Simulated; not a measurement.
Dislocation cores: AlN (wurtzite), 1/3<11-20> screw dipole

Method: PBE (plane waves to 420 eV, PAW).

Two lines of opposite Burgers vector (3.130 Å) along the third cell vector, in a periodic array with alternating signs; 192 atoms, 1 lattice period(s) along the line, lines started 16.265 Å apart from the isotropic elastic field, cell sheared by the plastic strain and held. Neutral cell; one period admits no reconstruction along the line. Start: cut on the basal plane, start 0.05 of the period. The relaxation kept the symmetry of its start, so a lower minimum of less symmetry isn't excluded. k-points: Γ-centred 1×1×7 mesh; occupations: Fermi-Dirac, 0.050 eV; spin polarisation not allowed. Scalar-relativistic, no spin-orbit coupling.

Only a few starting structures were tried, so a lower one may exist.

```
Property                                                                                                   Result
---------------------------------------------------------------------------------------  ------------------------
energy over the perfect cell per length of line (core and elastic energy of this array)                1.500 eV/Å
distance between the nearest two lines after relaxation                                                    16.3 Å
pressure of the held cell                                                                               -0.44 GPa
place of the lines against their start                                                               within 1.6 Å
number of neighbours within 2.272 Å                                                               4 for 192 atoms
mean Al-N distance (least to greatest)                                                   1.911 Å (1.858 to 2.086)
Kohn-Sham gap of the cell on its k-mesh                                                                   3.56 eV
weight of the highest filled level on the atoms near the cores                                               0.73
weight of the lowest empty level on the atoms near the cores                                                 0.47
```
